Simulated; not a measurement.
A structure of (Ru,Co) alloy cell Co3Ru (hexagonal close-packed start) (started ferromagnetic) off equilibrium:

```yaml
crystal:
  lattice:
    - [0.00688, -4.42912, -4.10786]
    - [-0.01207, 4.42948, -4.10825]
    - [5.11847, -0.01113, 4.11127]
  atoms:
    - { symbol: Co, position: [0.57765, 0.40941, 0.25316], spin: 1.7 }
    - { symbol: Co, position: [0.19992, 0.54376, 0.00107], spin: 1.7 }
    - { symbol: Co, position: [0.71725, 0.05275, 0.00734], spin: 1.7 }
    - { symbol: Ru, position: [0.33591, 0.16593, 0.75833] }
    - { symbol: Co, position: [0.46354, 0.79066, 0.49470], spin: 1.7 }
    - { symbol: Co, position: [0.95163, 0.28854, 0.49972], spin: 1.7 }
    - { symbol: Co, position: [0.08567, 0.91954, 0.24393], spin: 1.7 }
    - { symbol: Co, position: [0.83859, 0.66971, 0.75397], spin: 1.7 }
    - { symbol: Co, position: [0.54418, 0.20829, 0.50087], spin: 1.7 }
    - { symbol: Co, position: [0.16611, 0.32556, 0.24074], spin: 1.7 }
    - { symbol: Ru, position: [0.66197, 0.83421, 0.24651] }
    - { symbol: Co, position: [0.28662, 0.96322, 0.00646], spin: 1.7 }
    - { symbol: Ru, position: [0.42254, 0.58728, 0.74626] }
    - { symbol: Co, position: [0.91375, 0.08952, 0.75995], spin: 1.7 }
    - { symbol: Ru, position: [0.03531, 0.69870, 0.48930] }
    - { symbol: Co, position: [0.79938, 0.45293, 0.99766], spin: 1.7 }
```

Level of theory: PBE (plane waves to 420 eV, PAW). Spin–orbit coupling is left out. Its k-point mesh 6×6×6, Fermi–Dirac width 0.05 eV.

Problem. What forces act on the atoms (eV/Å, in the order given), and what is the pressure?

Solution. 
```json
[
 {"atom": "Co1", "Fx": "-0.009", "Fy": "0.038", "Fz": "-0.260"},
 {"atom": "Co2", "Fx": "-0.052", "Fy": "-0.152", "Fz": "-0.154"},
 {"atom": "Co3", "Fx": "-0.047", "Fy": "-0.055", "Fz": "0.227"},
 {"atom": "Ru4", "Fx": "-0.329", "Fy": "0.075", "Fz": "-0.196"},
 {"atom": "Co5", "Fx": "0.100", "Fy": "0.202", "Fz": "0.178"},
 {"atom": "Co6", "Fx": "0.102", "Fy": "-0.108", "Fz": "-0.219"},
 {"atom": "Co7", "Fx": "0.069", "Fy": "0.024", "Fz": "0.155"},
 {"atom": "Co8", "Fx": "-0.023", "Fy": "-0.029", "Fz": "0.053"},
 {"atom": "Co9", "Fx": "-0.001", "Fy": "0.042", "Fz": "0.095"},
 {"atom": "Co10", "Fx": "0.103", "Fy": "0.095", "Fz": "0.012"},
 {"atom": "Ru11", "Fx": "-0.093", "Fy": "-0.308", "Fz": "-0.076"},
 {"atom": "Co12", "Fx": "-0.120", "Fy": "-0.168", "Fz": "-0.056"},
 {"atom": "Ru13", "Fx": "0.257", "Fy": "0.218", "Fz": "0.564"},
 {"atom": "Co14", "Fx": "-0.205", "Fy": "-0.120", "Fz": "-0.058"},
 {"atom": "Ru15", "Fx": "0.200", "Fy": "0.023", "Fz": "-0.302"},
 {"atom": "Co16", "Fx": "0.045", "Fy": "0.223", "Fz": "0.039"}
]
```

Pressure: -0.76 GPa.
